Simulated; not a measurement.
## Na_Cl+Cl_Na (rock-salt NaCl host)

Method: PBE, PAW (plane waves to 420 eV). Cell: 64 sites, 2×2×2 repeats of a cell of 8 atoms; final energies on a 2×2×2 shifted mesh. Sites at the start: the Cl site; Na 2.85 Å away. Finite-size correction: monopole term and site-potential alignment. Dielectric constants: PBE linear response of the host. Host gap at this level: 4.99 eV. A cell of this size leaves errors of a few tenths of an eV. PBE underestimates the host's gap, which shifts levels and can delocalise carriers. Spin–orbit coupling is left out. Each state is the lowest found from its start.

Formation energies E_f are given with the Fermi level at the valence-band maximum. No atoms are exchanged, so E_f doesn't depend on chemical potentials.

In at least one state atoms left their starting sites on relaxation (a large move, or an atom on the emptied site), so the name describes the start.

The name describes the start; the neighbours show where the atoms ended.

Charges with a result: +1, 0, −1. Others weren't obtained, and one of them could lie lower, also by skipping a charge.

```json
[
 {"charge": "+1*", "moment (μB)": "1.0", "point group": "–", "largest move off a lattice site (Å)": "2.20", "neighbours of the last Na atom of the defect at the end (Å)": "Cl 2.49, Cl 2.54, Na 2.67, Cl 2.78, Cl 2.78, Na 3.07", "image correction with alignment (eV)": "–", "E_f, Cl-rich (eV)": "–", "E_f, Na-rich (eV)": "–"},
 {"charge": "0", "moment (μB)": "not spin-polarised", "point group": "C2h", "largest move off a lattice site (Å)": "2.33", "neighbours of the last Na atom of the defect at the end (Å)": "Cl 2.46, Cl 2.51, Na 2.64, Cl 2.78, Cl 2.78, Na 3.06", "image correction with alignment (eV)": "0.00", "E_f, Cl-rich (eV)": "2.52", "E_f, Na-rich (eV)": "2.52"},
 {"charge": "−1*", "moment (μB)": "fractional", "point group": "–", "largest move off a lattice site (Å)": "2.28", "neighbours of the last Na atom of the defect at the end (Å)": "Cl 2.48, Cl 2.53, Na 2.65, Cl 2.82, Cl 2.83, Na 3.06", "image correction with alignment (eV)": "–", "E_f, Cl-rich (eV)": "–", "E_f, Na-rich (eV)": "–"}
]
```

* At this level the carrier isn't localised at the defect: at charge +1 holes occupy the valence band; at charge −1 electrons occupy the conduction band. Such a state is shallow or no state of the defect, and this cell gives it no level.

Point groups are those of the whole cell at tolerances of 0.03 and 0.1 Å ("near" where only the looser one holds); none is given for unsettled states.

Flagged in the runs: a doubtful potential alignment, a strain field that reaches the edge of the cell.

All states together cost roughly 110 core-minutes.
